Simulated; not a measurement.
## What Ge vacancy, symmetric start does to Mg2Ge

Base system: a 9-atom supercell of Mg2Ge in the anti-fluorite structure (space group Fm-3m, No. 225; a = 6.421 Å) at its relaxed geometry.

It is then changed as follows: one Ge atom is removed, atoms relaxed at fixed cell.

The values are results of PBE (PAW, no spin-orbit coupling), not measurements. Settings: 7×7×7 k-points, 0.01 eV Fermi–Dirac smearing.

```tsv
quantity	base	changed	shift
largest displacement of a host atom from its site in the perfect cell	–	0.14 Å	–
mean distance from the defect site to its nearest host atoms	278 pm	269 pm	-9 pm
```

Cost of the whole job for the changed cell (relaxation, final SCF and bands): about 3 core-minutes (a rough figure).

Other magnetic orders, which the real material may have, were not ruled out. In so small a cell the defect repeats every few ångströms: this is an ordered compound, not a dilute defect. The defect started on the symmetric site and kept its symmetry, so it may sit on a saddle. Starting moments died away, wholly or in part, for Ge vacancy; another magnetic solution may exist. The defect cell is spin-polarised and ends with 0.0 μB.
